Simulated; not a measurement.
By hand: formation energy of Al12Si (Fm-3) from the elements

We look at the formation energy of Al12Si (Fm-3) from the elements. Reaction: Si (diamond) + 12 Al (fcc) → Al12Si (Fm-3). Negative: the products are lower in energy. The value is per atom of the solid.

Al12Si (Fm-3), 13 atoms in the cell; this is a structure built by hand that this text hasn't matched to a measured one. Conventional cell: a = 9.881 Å, b = 9.881 Å, c = 9.881 Å, α = 90.00°, β = 90.00°, γ = 90.00°.

Method: PAW, neutral cells at 0 K with nuclei at rest, on structures from PBE+D3(BJ). The program runs with its default PAW set. Other levels take these structures. The lattices are those relaxed with PBE+D3(BJ), so at other levels the solids can be strained. A dispersion term (D3(BJ), or D4 for r2SCAN) was computed beside these levels and is taken off wherever the name lacks it.

Total energies of the cells in eV, at zero smearing width. They compare only within one column; the weights balance every element.

| cell | atoms | weight | r2SCAN |
|---|---|---|---|
| Al12Si (Fm-3) | 13 | +2 | -7119.40880 |
| Si (diamond) | 2 | −1 | -1278.13086 |
| Al (fcc) | 1 | −24 | -540.41139 |

r2SCAN: 2 × (-7119.40880) − (-1278.13086) − 24 × (-540.41139) = 9.187 eV; dividing by 26 atoms gives 0.35 eV/atom.

What follows from the r2SCAN value: A formula unit of Al12Si has 13 atoms, so it forms with 0.3533 × 13 = 4.593 eV, or 443.2 kJ/mol at 96.485 kJ/mol per eV.
